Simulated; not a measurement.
Consider PbI2 in the CdI2 type structure (space group P-3m1, No. 164; a = 4.439 Å, c = 6.741 Å; layered).

Modification: the layers are restacked (one layer a cell, next layer shifted by a/√3 one way, start R-3m; a/√3 is a third of the long diagonal of a hexagonal layer's cell, and shifts in brackets are in units of the in-plane vectors) and relaxed.

Levels (PAW): PBEsol-D3(BJ) (420 eV, without spin-orbit coupling); HSE06+SOC (420 eV, with spin-orbit coupling).

The geometry is relaxed with PBEsol-D3(BJ).

| Item | Value |
|---|---|
| PBEsol-D3(BJ) band gap | 1.94 eV |

Q: Predict the band gap from HSE06+SOC.

A: The band gap shrinks by 0.11 eV, from 1.94 eV to 1.83 eV.

Single points use the geometry relaxed with PBEsol-D3(BJ). The hybrid gap comes from the SCF mesh plus the semilocal run's edge points and a few special points and is an upper bound. The spin-orbit shifts are approximate. Spin-orbit coupling, missing from the scalar runs, can matter with I and Pb. Whether these cells are dynamically stable was not tested.
